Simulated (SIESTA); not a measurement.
## Input and output of a self-consistent single point for a (111) slab of Ca (cut from a parent of space group no. 225; 3 atoms in the cell) (SIESTA)

Method of the run: SIESTA with GGA PBEsol, numerical atomic orbitals TZP, PseudoDojo PBEsol standard norm-conserving potentials (rewritten from UPF to PSML).

Input as run:

```
# files in the folder: Ca.psml (PseudoDojo PBEsol standard)
SystemName  Ca
SystemLabel siesta

NumberOfAtoms                3
NumberOfSpecies              1
%block ChemicalSpeciesLabel
  1 20 Ca
%endblock ChemicalSpeciesLabel
LatticeConstant              1.0 Ang
%block LatticeVectors
     3.957493000    0.000000000    0.000000000
     1.978746000    3.427289000    0.000000000
     0.000000000    0.000000000   20.462580000
%endblock LatticeVectors
AtomicCoordinatesFormat      Fractional
%block AtomicCoordinatesAndAtomicSpecies
     0.000000000    0.000000000    0.342088000  1
     0.333333000    0.333333000    0.500000000  1
     0.666667000    0.666667000    0.657912000  1
%endblock AtomicCoordinatesAndAtomicSpecies

XC.functional                GGA
XC.authors                   PBEsol
PAO.BasisSize                TZP
PAO.EnergyShift              0.01 Ry
MeshCutoff                   300 Ry
%block kgrid.MonkhorstPack
    9   0   0  0.0
    0   9   0  0.0
    0   0   1  0.0
%endblock kgrid.MonkhorstPack
OccupationFunction           MP
OccupationMPOrder            0
ElectronicTemperature        0.1 eV

MaxSCFIterations             150
SCF.Mixer.Method             Broyden
SCF.Mixer.Weight             0.1
SCF.Mixer.History            8
SCF.DM.Tolerance             1.0E-05
Diag.ParallelOverK           true
WriteForces                  true
```

Log, with long lists cut:

```
reinit: Reading from file input.fdf

reinit: System Name: Ca
reinit: System Label: siesta

coor:   Atomic-coordinates input format  =     Fractional

siesta: Atomic coordinates (Bohr) and species
siesta:      0.00000   0.00000  13.22809  1        1
siesta:      3.73928   2.15888  19.33434  1        2
siesta:      7.47858   4.31776  25.44058  1        3

siesta: System type = slab

initatomlists: Number of atoms, orbitals, and projectors:      3    30    54

siesta: ******************** Simulation parameters ****************************
redata: Spin configuration                          = none
redata: Time-Reversal Symmetry                      = T
redata: Number of Atomic Species                    =        1
redata: Mesh Cutoff                                 =   300.0000 Ry
redata: Net charge of the system                    =     0.0000 |e|
redata: Min. number of SCF Iter                     =        0
redata: Max. number of SCF Iter                     =      150
redata: SCF convergence failure will abort job
redata: SCF mix quantity                            = Hamiltonian
redata: Mix DM or H after convergence               =   F
redata: Recompute H after scf cycle                 =   F
redata: Mix DM in first SCF step                    =   T
redata: No kicks to SCF
redata: DM Mixing Weight for Kicks                  =     0.5000
redata: Require Harris convergence for SCF          =   F
redata: Harris energy tolerance for SCF             =     0.000100 eV
redata: Require DM convergence for SCF              =   T
redata: DM tolerance for SCF                        =     0.000010
redata: Require EDM convergence for SCF             =   F
redata: EDM tolerance for SCF                       =     0.001000 eV
redata: Require H convergence for SCF               =   T
redata: Hamiltonian tolerance for SCF               =     0.001000 eV
redata: Require (free) Energy convergence for SCF   =   F
redata: (free) Energy tolerance for SCF             =     0.000100 eV
redata: Using DFT-D3 dispersion                     =   F
redata: Using Saved Data (generic)                  =   F
redata: Method of Calculation                       = Diagonalization
redata: Electronic Temperature                      =  1160.4518 K
redata: Number of TDED substeps                     =        3
redata: Dynamics option                             = Single-point calculation
redata: Save all siesta data in one NC              =   F
redata: ***********************************************************************

%block SCF.Mixers
  Broyden
%endblock SCF.Mixers

%block SCF.Mixer.Broyden
  # Mixing method
  method broyden

  # Mixing options
  weight 0.1000
  weight.linear 0.1000
  weight.prime 0.1000
  history 8
%endblock SCF.Mixer.Broyden

DM_history_depth set to one: no extrapolation allowed by default for geometry relaxation
Size of DM history Fstack: 1
Total number of electrons:    30.000000
Total ionic charge:    30.000000

* ProcessorY, Blocksize:    1  31

* Orbital distribution balance (max,min):    30    30

 Kpoints in:           45 . Kpoints trimmed:           41

siesta: k-grid: Number of k-points = 41
siesta: k-points from Monkhorst-Pack grid
siesta: k-cutoff (effective) =    10.231 Ang
siesta: k-point supercell and displacements
siesta: k-grid:     9     0     0      0.000
siesta: k-grid:     0     9     0      0.000
siesta: k-grid:     0     0     1      0.000

diag: Algorithm                                     = D&C
diag: Parallel over k                               =   F
diag: Use parallel 2D distribution                  =   F
diag: Parallel block-size                           = 31
diag: Parallel distribution                         =     1 x     1
diag: Used triangular part                          = Lower
diag: Absolute tolerance                            =  0.100E-15
diag: Orthogonalization factor                      =  0.100E-05
diag: Memory factor                                 =  1.0000

superc: Internal auxiliary supercell:     5 x     5 x     1  =      25
superc: Number of atoms, orbitals, and projectors:     75    750   1350

                        Single-point calculation

superc: Internal auxiliary supercell:     5 x     5 x     1  =      25
superc: Number of atoms, orbitals, and projectors:     75    750   1350

outcell: Unit cell vectors (Ang):
        3.957493    0.000000    0.000000
        1.978746    3.427289    0.000000
        0.000000    0.000000   20.462580

outcell: Cell vector modules (Ang)   :    3.957493    3.957492   20.462580
outcell: Cell angles (23,13,12) (deg):     90.0000     90.0000     60.0000
outcell: Cell volume (Ang**3)        :    277.5436
new_DM -- step:     1
Initializing Density Matrix...

Attempting to read DM from file... Failed...
DM filled with atomic data:

InitMesh: MESH = 36 x 36 x 216 = 279936
InitMesh: Mesh cutoff (required, used) =   300.000   304.934 Ry

stepf: Methfessel-Paxton step function
       Using Hermite-Gauss polynomials of order  0

        iscf     Eharris(eV)        E_KS(eV)     FreeEng(eV)     dDmax    Ef(eV) dHmax(eV)
   scf:    1    -3144.661857    -3149.354529    -3149.375819  0.954064 -2.884111  3.258702
   scf:    2    -3149.941253    -3149.801785    -3149.824585  0.145456 -2.739345  1.901001
   scf:    3    -3149.860262    -3149.832239    -3149.854737  0.020213 -2.738648  1.919216
   scf:    4    -3149.988869    -3149.919699    -3149.943020  0.103801 -2.820588  0.110737
   scf:    5    -3149.919828    -3149.919894    -3149.943391  0.002605 -2.829187  0.067674
   scf:    6    -3149.920744    -3149.920389    -3149.943732  0.004055 -2.838179  0.027285
   [... 4 lines left out ...]
   scf:   11    -3149.920422    -3149.920425    -3149.943747  0.000245 -2.836634  0.001109
   scf:   12    -3149.920421    -3149.920423    -3149.943748  0.000133 -2.836575  0.000637
   scf:   13    -3149.920421    -3149.920422    -3149.943748  0.000071 -2.836559  0.000437
   scf:   14    -3149.920421    -3149.920421    -3149.943748  0.000037 -2.836560  0.000367
   scf:   15    -3149.920421    -3149.920421    -3149.943748  0.000009 -2.836585  0.000386

SCF Convergence by DM+H criterion
max |DM_out - DM_in|         :     0.0000089473
max |H_out - H_in|      (eV) :     0.0003860031
SCF cycle converged after 15 iterations

Using DM_out to compute the final energy and forces

siesta: E_KS(eV) =            -3149.9204

siesta: E_KS - E_eggbox =     -3149.9204

siesta: Atomic forces (eV/Ang):
     1   -0.000001   -0.000001   -0.213245
     2    0.000002    0.000001    0.000000
     3   -0.000001   -0.000001    0.213244
   Tot    0.000000   -0.000000   -0.000000
   Max    0.213245
   Res    0.100524    sqrt( Sum f_i^2 / 3N )
   Max    0.213245    constrained

Stress tensor Voigt[x,y,z,yz,xz,xy] (kbar):       -8.67       -8.66       -7.97       -0.00       -0.00       -0.01
(Free)E + p*V (eV/cell)    -3148.4825
Target enthalpy (eV/cell)    -3149.9437

siesta: Program's energy decomposition (eV):
siesta: Ebs     =      -798.590376
siesta: Eions   =      4951.424033
siesta: Ena     =      1025.433425
siesta: Ekin    =      1054.617543
siesta: Enl     =       264.567470
siesta: Eso     =         0.000000
siesta: Edftu   =         0.000000
siesta: DEna    =        39.271055
siesta: DUscf   =         0.670577
siesta: DUext   =         0.000000
siesta: Ex      =      -539.514914
siesta: Ec      =       -43.541544
siesta: Exc     =      -583.056458
siesta: Eharris =     -3149.920421
siesta: Etot    =     -3149.920421
siesta: FreeEng =     -3149.943748

siesta: Atomic forces (eV/Ang):
siesta:      1   -0.000001   -0.000001   -0.213245
siesta:      2    0.000002    0.000001    0.000000
siesta:      3   -0.000001   -0.000001    0.213244
siesta: ----------------------------------------
siesta:    Tot    0.000000   -0.000000   -0.000000

siesta: Stress tensor (static) (eV/Ang**3):
siesta:    -0.005414   -0.000006   -0.000000
siesta:    -0.000006   -0.005406   -0.000000
siesta:    -0.000000   -0.000000   -0.004975

siesta: Cell volume =        277.543636 Ang**3

siesta: Pressure (static):
siesta:                Solid            Molecule  Units
siesta:           0.00005734          0.00003932  Ry/Bohr**3
siesta:           0.00526495          0.00360983  eV/Ang**3
siesta:           8.43538567          5.78358003  kBar

siesta: Electric dipole (a.u.)  =   -0.000000   -0.000000   -0.000001
siesta: Electric dipole (Debye) =   -0.000000   -0.000000   -0.000003
```

The run converged in 15 iterations.

The starting cell has typed, rounded lattice constants, without a prior relaxation at this level. The slab is cut from that crystal, and its faces are unrelaxed. Its lattice was rescaled by up to half a per cent. The TZP basis generated here has only s and p functions on Ca. It lacks the 3d functions that matter for bonding in calcium metal, so the outward forces on the faces and the positive pressure may be artefacts of the basis, even in sign.
